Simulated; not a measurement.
Consider this model of amorphous Si26O36C8.

```xyz
70
Lattice="9.8495 0.0000 0.0000 0.0000 9.8495 0.0000 0.0000 0.0000 9.8495" Properties=species:S:1:pos:R:3 pbc="T T T"
Si     4.5931     2.4499     0.7647
Si     0.2540     0.7483     8.4237
Si     2.4918     8.7525     1.0870
Si     1.7495     5.2299     8.1479
Si     2.4231     9.3843     6.5780
Si     4.6450     0.2817     2.9600
Si     9.6833     5.3572     3.9278
Si     5.0925     3.6654     4.8828
Si     0.7434     1.2270     3.0315
Si     2.9961     1.4088     4.4627
Si     6.1765     5.0550     1.5395
Si     8.1032     9.6489     3.4510
Si     5.0937     5.9753     5.4419
Si     2.4201     2.9021     2.6508
Si     9.0904     3.4234     7.0211
Si     4.1376     6.8530     2.8169
Si     0.3901     6.4500     0.9263
Si     7.9804     2.8415     4.1852
Si     4.4126     3.5943     7.9727
Si     9.8104     8.2888     5.0624
Si     2.9037     5.0944     4.7958
Si     8.7153     1.7067     1.0711
Si     6.6353     8.0900     8.0622
Si     7.8078     8.6418     0.8000
Si     6.9253     5.2039     8.5145
Si     3.4738     8.0438     8.0617
O      9.6690     9.0341     3.5799
O      0.7173     5.4654     9.4670
O      1.3271     1.0891     4.5750
O      9.3119     6.7827     4.6669
O      7.8889     0.4073     0.4476
O      7.2205     5.3148     0.2854
O      5.6910     3.4851     1.3803
O      1.7343     7.3333     1.1562
O      7.4079     9.3267     4.9432
O      9.5106     2.2239     8.0726
O      4.8184     3.1395     6.4754
O      8.3742     4.3852     3.7918
O      3.3015     8.7959     9.5328
O      4.7063     2.3377     8.9985
O      1.5621     0.5852     7.4876
O      7.3403     8.6831     2.3763
O      4.7722     0.9770     1.4412
O      5.3324     4.8584     8.4498
O      7.8005     4.0704     7.7783
O      4.8819     6.1262     1.5416
O      1.4592     8.3715     5.6669
O      3.4893     0.4564     5.7218
O      3.0991     3.0270     1.1741
O      9.0503     7.5666     0.6806
O      9.1334     9.2420     8.1321
O      2.8479     5.9622     3.3118
O      5.1256     7.0678     4.0713
O      2.8535     4.0154     8.2507
O      3.6605     8.4811     2.3439
O      7.2791     6.6080     7.7819
O      8.6289     2.6155     5.6721
O      6.3451     2.7143     4.2821
O      2.6602     6.6099     8.0636
O      6.5885     8.2050     9.6960
O      0.1987     5.5891     2.3161
O      5.0616     8.1208     7.6542
C      1.0913     4.8895     5.3378
C      0.5251     0.8864     0.4417
C      8.3635     9.1120     5.9362
C      1.3006     0.3362     1.4183
C      3.3520     3.2347     4.2179
C      8.0380     9.1202     7.2582
C      0.6807     4.6346     6.6393
C      8.6764     1.5499     2.9871
```

Calculation: PBE, scalar-relativistic without spin-orbit coupling (plane waves to 420 eV, PAW). In the spin-polarised cell the level spacing at the Fermi energy can part levels of unlike spin.

It comes from a melt-quench run on a machine-learned potential (CHGNet), relaxed afterwards by DFT. O atoms were pushed apart under 1.9 Å during the dynamics, to hinder bonds among them. It is the lowest in DFT energy of 2 quenches. It is a model cell: composition and starting density were chosen by hand, and all elements were melted together. No dispersion term was used. Its density started from a set value of 2.42 and ended at 2.44 g/cm³. The simulated quench (nominally 400 K/ps over its main leg) is rapid and tends to freeze in more defects than a deposited or slowly cooled glass has. A cell of this size samples the disorder only roughly. The volume was free in the relaxation, at fixed shape. Stress components on the final sampling reach 2.2 GPa.

Cut-offs for bonds: Si-Si 2.60 Å, Si-O 2.12 Å, Si-C 2.19 Å, O-O 1.58 Å, O-C 1.60 Å, C-C 1.78 Å. Two cations that share two anions don't count as bonded, nor two that share one unless they lie closer than Si-Si 2.38 Å, Si-C 2.00 Å, C-C 1.63 Å.

Problem. Give the coordination numbers, mean bond lengths and angles.

Solution. 
```yaml
Mean coordination of Si: 3.88 (4 with 3, 21 with 4, 1 with 5)
Mean coordination of O: 2.03 (35 with 2, 1 with 3)
Mean coordination of C: 3.25 (6 with 3, 2 with 4)
Mean Si-O bond: 1.657 Å (spread 0.053 Å, 71 counted)
Mean Si-C bond: 1.915 Å (spread 0.033 Å, 18 counted)
Mean Si-Si bond: 2.400 Å (spread 0.074 Å, 6 counted)
Mean C-C bond: 1.371 Å (spread 0.012 Å, 3 counted)
Bond angle at Si: mean 108.0°, spread 13.5°
Bond angle at O: mean 135.5°, spread 15.6°
Bond angle at C: mean 115.5°, spread 15.1°
```

Problem. Which atoms depart from the most common coordination of their element?

Solution. Si6 has 3 (O43 1.68 Å, O55 2.02 Å, Si10 2.50 Å); Si10 has 5 (O48 1.65 Å, O29 1.70 Å, C67 1.88 Å, Si14 2.42 Å, Si6 2.50 Å); Si11 has 3 (O33 1.65 Å, O32 1.65 Å, O46 1.68 Å); Si13 has 3 (O53 1.75 Å, Si8 2.38 Å, Si21 2.45 Å); Si22 has 3 (O31 1.66 Å, C70 1.92 Å, C64 1.96 Å); O55 has 3 (Si3 1.74 Å, Si16 1.76 Å, Si6 2.02 Å); C67 has 4 (Si14 1.85 Å, Si10 1.88 Å, Si8 1.91 Å, Si21 2.00 Å); C70 has 4 (Si18 1.89 Å, Si12 1.90 Å, Si22 1.92 Å, Si9 1.94 Å).
